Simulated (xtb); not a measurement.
xtb 6.7.1, GFN1-xTB: Zr(OMe)(NMe2)2(OSiH3) (C[O][Zr]([O][SiH3])([N](C)C)[N](C)C), 29 atoms. The geometry is a generated start, not checked to be a minimum at this level.

| Quantity | Value |
|---|---|
| run flags | --grad |
| method | GFN1-xTB |
| --acc | 1 (default) |
| --etemp (K) | 300 (default) |
| basis functions | 92 |
| valence electrons | 68 |

```xyz
29

Zr     0.0063     0.1639    -0.1733
O     -1.3048    -1.1989    -0.4064
C     -0.9016    -2.5323    -0.4015
H     -0.6888    -2.8840     0.6276
H     -1.7094    -3.1630    -0.8054
H      0.0000    -2.6897    -1.0273
N      0.3489     0.4416     1.8044
C      0.9025    -0.7706     2.3940
C     -0.9372     0.7505     2.4220
H      1.1082    -0.6181     3.4676
H      0.2061    -1.6390     2.3190
H      1.8504    -1.0201     1.8974
H     -1.6970    -0.0442     2.2322
H     -0.8278     0.8480     3.5142
H     -1.3020     1.7069     2.0260
N     -0.7504     1.9313    -0.8231
C     -2.1388     1.7207    -1.2210
C      0.0270     2.3614    -1.9811
H     -2.5869     2.6607    -1.5866
H     -2.2354     0.9642    -2.0361
H     -2.7183     1.3795    -0.3518
H      0.0286     1.6000    -2.7998
H     -0.3865     3.2942    -2.4019
H      1.0622     2.5546    -1.6668
O      1.6205    -0.2966    -1.1561
Si     2.9386    -1.1660    -1.0017
H      3.8073    -0.6268     0.0742
H      3.6745    -1.1474    -2.2757
H      2.6036    -2.5808    -0.6633
```

Charge 0 and multiplicity 1 are set for this test and not shown to be the ground state.

One run each on 1 thread. Values of broydamp tried: 0.02, 0.05, 0.1, 0.2, 0.4 (default), 0.6, 0.8, 1.

**Question.** Which value of broydamp needs the fewest SCC iterations, and what happens away from it?

**Answer.** Fewest SCC iterations, within one of each other: 0.1 with 16, 0.2 with 16, 0.4 (default) with 16, 0.6 with 15, 0.8 with 15, 1 with 15. The count rises to 32 at 0.02. All converge to one solution.

```
broydamp       SCC iterations            end
-------------  --------------  -------------
0.02                       32  same solution
0.05                       24  same solution
0.1                        16  same solution
0.2                        16  same solution
0.4 (default)              16  same solution
0.6                        15  same solution
0.8                        15  same solution
1                          15  same solution
```
